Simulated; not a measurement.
Consider the surface energy of the Al(111) slab with 2 Al + 2 La, Al sites empty, the mean of its two faces, with the listed reservoirs for the atoms in excess. Reaction: 2 La (P6₃/mmc) + 28 Al (fcc) → cell A.

Cell A: a slab of Al (fcc, Fm-3m) cut along (111), 30 atoms, hexagonal cell of 5.71 Å (28.3 Å²), symmetry P-3m1 within 0.02 Å, 18.9 Å thick under 17 Å of vacuum, in-plane vectors held at the crystal's; planes from bottom to top: La | Al | Al3 | Al4 × 5 | Al3 | Al | La; Al missing from the crystal's sites; added, foreign or displaced atoms, above the top plane and below the bottom plane: two times Al bound to 6 Al at 3.04 Å; two times La bound to 3 Al at 3.02 Å; spin state with PBE: run without spin, k-point mesh 9×9×1.
```
CELL_PARAMETERS angstrom
      5.71423     0.00000     0.00000
      2.85711     4.94866     0.00000
      0.00000     0.00000    35.42114
ATOMIC_POSITIONS crystal
  Al 0.00199 0.00199 0.30426
  Al 0.16667 0.16667 0.36835
  Al 0.83436 0.33282 0.43441
  Al 0.00000 0.00000 0.50000
  Al 0.16667 0.16667 0.56660
  Al 0.82676 0.33662 0.63149
  Al 0.99801 0.99801 0.69574
  Al 0.00199 0.49602 0.30426
  Al 0.17324 0.66338 0.36851
  Al 0.83333 0.83333 0.43340
  Al 0.00000 0.50000 0.50000
  Al 0.16564 0.66718 0.56559
  Al 0.83333 0.83333 0.63165
  Al 0.99801 0.50398 0.69574
  Al 0.49602 0.00199 0.30426
  Al 0.66338 0.17324 0.36851
  Al 0.33282 0.33282 0.43441
  Al 0.50000 0.00000 0.50000
  Al 0.66718 0.16564 0.56559
  Al 0.33662 0.33662 0.63149
  Al 0.50398 0.99801 0.69574
  Al 0.50000 0.50000 0.27511
  Al 0.66338 0.66338 0.36851
  Al 0.33282 0.83436 0.43441
  Al 0.50000 0.50000 0.50000
  Al 0.66718 0.66718 0.56559
  Al 0.33662 0.82676 0.63149
  Al 0.50000 0.50000 0.72489
  La 0.16667 0.16667 0.76674
  La 0.83333 0.83333 0.23326
```

Reference: La (P6₃/mmc), 4 atoms in the cell, k-point mesh 18×18×6 on the run's own vectors. Conventional cell: a = b = 3.769 Å, c = 12.113 Å, α = β = 90.00°, γ = 120.00°.

Reference: Al (fcc, Fm-3m), 4 atoms in the cell, the relaxed perfect crystal repeated, atoms not moved again, k-point mesh 9×9×20 on the run's own vectors.

Computed with an electronic-structure code (plane waves, PAW), its PAW set soft_1, cutoff 420 eV, 500 eV for r2SCAN. The structures are at rest with PBE, within the held lattices; other levels are single points on them. Neutral cells; Fermi-Dirac smearing of at most 0.10 eV in the solids, energies taken to zero width. The lattices are those relaxed with PBE, so at other levels the solids can be strained, which adds to the spread. Larger cells are relaxed from a start prepared with the learned potential CHGNet till forces fall under 0.03 eV/Å, which some starts already meet. A dispersion term (D3(BJ), or D4 for r2SCAN) was computed beside these levels and is taken off wherever the name lacks it. Space groups of crystals are read within 0.01 Å. Nuclei at rest; no vibrational terms. The structures are the rest points that the relaxations reached, not proven lowest. Spin-orbit coupling is left out. No correction for cell size. Cell A has symmetry P-3m1 within 0.02 Å and got no random move, so less symmetric positions, which may lie lower, weren't tried.

Estimate the value that PBE returns for this input.

0.88 J/m², for 2 La (P6₃/mmc) + 28 Al (fcc) → cell A.

List the value at the remaining levels and say how far they part.


```json
[
 {"Functional": "r2SCAN", "value (J/m²)": "0.96", "less PBE": "0.08"}
]
```

The levels shown span 0.08 J/m², from PBE (0.88) to r2SCAN (0.96).

The program is an electronic-structure code.
